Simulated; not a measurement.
# CdI₂ (P3m1, No. 156, 21 atoms in the cell; start mp-571197; a measured phase of this formula has another space group)

Level of theory: PBE-D3(BJ) (PAW).

Cell: relaxed at this level.

```
Property                         Value
-------------------------  -----------
interlayer binding energy  14.0 meV/Å²
layer repeat distance          6.825 Å
gap between the layers         3.365 Å
```

Note: a polar monolayer was run without dipole correction; the relaxation could not lower the start's symmetry, so the cell can be a saddle point above a distorted one.

Spin–orbit coupling is not included.

Computed values are for the static lattice.

A start named mp-… is a Materials Project structure, which need not be a measured phase.
